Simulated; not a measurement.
The reference is TiB2 (space group P6/mmm, No. 191; a = 3.032 Å, c = 3.224 Å; relaxed with 0.1 eV smearing). Axes: x lies along a and z along c of the hexagonal cell.

The values are results of DFT with PBE, PAW potentials and a 420 eV plane-wave cutoff, no spin-orbit coupling, not measurements.

Base values:

The shortest interatomic distance is 1.751 Å.

Perturbation: the cell is compressed by 3.00 % along x with no lateral relaxation, atoms relaxed at fixed cell.

Task: Predict the new stress, shortest interatomic distance and energy relative to the base.

Result: The stress (xx, yy, zz, yz, xz, xy; compression positive) amounts to (21.3, 2.3, 3.5, 0.0, 0.0, 0.0) GPa; the shortest interatomic distance falls by 0.0354 Å, from 1.751 Å to 1.715 Å; the energy increases by 17 meV/atom.

The cells carry an imposed strain or load. Whether these cells are dynamically stable was not tested. All final runs are without spin polarisation.
